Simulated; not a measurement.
Subject: the strain energy of BN, cell A over cell B. The value is E(A) − E(B), in meV per atom.

A: BN (wurtzite, P6₃mc), 4 atoms in the cell, strained: lattice held at the given values, k-point mesh 13×13×7 on the run's own vectors.
```yaml
crystal:
  lattice:
    - [2.65610, 0.00000, 0.00000]
    - [-1.32805, 2.30025, 0.00000]
    - [0.00000, 0.00000, 4.14231]
  atoms:
    - { symbol: B, position: [0.66667, 0.33333, 0.00010] }
    - { symbol: B, position: [0.33333, 0.66667, 0.50010] }
    - { symbol: N, position: [0.66667, 0.33333, 0.62490] }
    - { symbol: N, position: [0.33333, 0.66667, 0.12490] }
```

B: BN (wurtzite, P6₃mc), 4 atoms in the cell, strained: lattice held at the given values, k-point mesh 13×13×7 on the run's own vectors.
```
BN
1.0
    2.55394     0.00000     0.00000
   -1.27697     2.21178     0.00000
    0.00000     0.00000     4.22685
B N
2 2
Direct
  0.66667   0.33333   0.99981
  0.33333   0.66667   0.49981
  0.66667   0.33333   0.62519
  0.33333   0.66667   0.12519
```

Plane-wave PAW calculations with the program, its default PAW set, cutoff 420 eV, 500 eV for r2SCAN. The structures are at rest with PBE, within the held lattices; other levels are single points on them. HSE06 runs on coarser k-point meshes, mended by the PBE difference between the two meshes. Neutral cells; Fermi-Dirac smearing of at most 0.05 eV in the solids, energies taken to zero width. The lattices are those relaxed with PBE or held as stated, so at other levels the solids can be strained, which adds to the spread. A dispersion term (D3(BJ), or D4 for r2SCAN) was computed beside these levels and is taken off wherever the name lacks it. Nuclei at rest; no vibrational terms. No phonons were computed, so the higher form may be unstable once its symmetry is let go.

### Question
Predict the value from r2SCAN.

### Answer
72 meV/atom for A less B, so BN (wurtzite, P6₃mc) (B) lies lower.

### Question
List the value at the remaining levels and say how far they part.

### Answer
| Method | value (meV/atom) | less r2SCAN |
|---|---|---|
| PBE | 60 | -12 |
| HSE06 | 81 | 9 |

The levels span 21 meV/atom, from PBE (60) to HSE06 (81).
